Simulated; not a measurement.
Consider Zn in the diamond structure (space group Fd-3m, No. 227; a = 5.6554 Å; a hypothetical phase, not in the database extracts checked). Axes: x, y, z lie along the cube axes.

Method: PBEsol (plane waves to 420 eV, PAW, spin-orbit coupling left out).

Free-standing slabs (2 atom(s) a layer) normal to [110] with 15 Å of vacuum; in-plane cell held at bulk.

Results for a slab of 6 layers, compared with the bulk:

The excess energy per area of both faces (slab less bulk energy over the cell's area: twice a surface energy) amounts to 1.0 J/m² (uncertain by up to 0.09 J/m²); the shortest interatomic distance decreases by 0.052 bohr (4.628 bohr → 4.576 bohr).

For comparison, the shortest interatomic distance in the other runs: 2 layers gives 4.598 bohr; 3 layers gives 4.558 bohr.

Slab and bulk use different k-meshes, which limits the precision of the excess energy. Whether these cells are dynamically stable was not tested.

The program is a code for electronic structure.
